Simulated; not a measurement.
# Response to strain in HfS2

Base system: HfS$_{2}$ in the CdI2 type structure (space group P-3m1, No. 164; a = 3.606 Å, c = 5.768 Å; layered, stacked along the Cartesian z axis). Axes: x lies along a and z along c of the hexagonal cell.

Strains are applied to the cell and any free atomic positions relax; under biaxial strain the out-of-plane vector relaxes too; under stress the whole cell relaxes.

Level of theory: PBE-D3(BJ)/PAW, no spin-orbit coupling.

| change | shortest interatomic distance | space group | width of the top valence band | band gap |
|---|---|---|---|---|
| base | 254.1 pm | P-3m1 (No. 164) | 2.10 eV | 0.85 eV |
| biaxial strain −4.02 %, plane normal [001], relaxed out of plane | 251.0 pm | P-3m1 (No. 164) | 2.37 eV | 0.37 eV |
| biaxial strain −0.18 %, plane normal [001], relaxed out of plane | 253.9 pm | P-3m1 (No. 164) | 2.10 eV | ? |
| biaxial strain +1.22 %, plane normal [001], relaxed out of plane | ? | P-3m1 (No. 164) | 2.09 eV | 0.92 eV |
| isotropic strain +1.16 % | 255.1 pm | P-3m1 (No. 164) | ? | 1.00 eV |
| uniaxial strain ε_xx = +2.49 % | 253.9 pm | C2/m (No. 12) | – | 0.92 eV |
| uniaxial strain ε_yy = +0.24 % | 254.1 pm | C2/m (No. 12) | – | 0.86 eV |
| uniaxial strain ε_zz = −3.08 % | 253.6 pm | P-3m1 (No. 164) | 2.28 eV | 0.67 eV |
| uniaxial stress, 0.5 GPa compression along z | 254.0 pm | P-3m1 (No. 164) | 2.17 eV | 0.79 eV |

Question: Some entries are withheld; estimate them.

Answer: 
- biaxial strain −0.18 %, plane normal [001], relaxed out of plane, band gap: 0.84 eV
- biaxial strain +1.22 %, plane normal [001], relaxed out of plane, shortest interatomic distance: 255.0 pm
- isotropic strain +1.16 %, width of the top valence band: 2.00 eV

With Hf present, leaving out spin-orbit coupling can change the band edges. Beyond what the load breaks, stability against distortions was not tested.
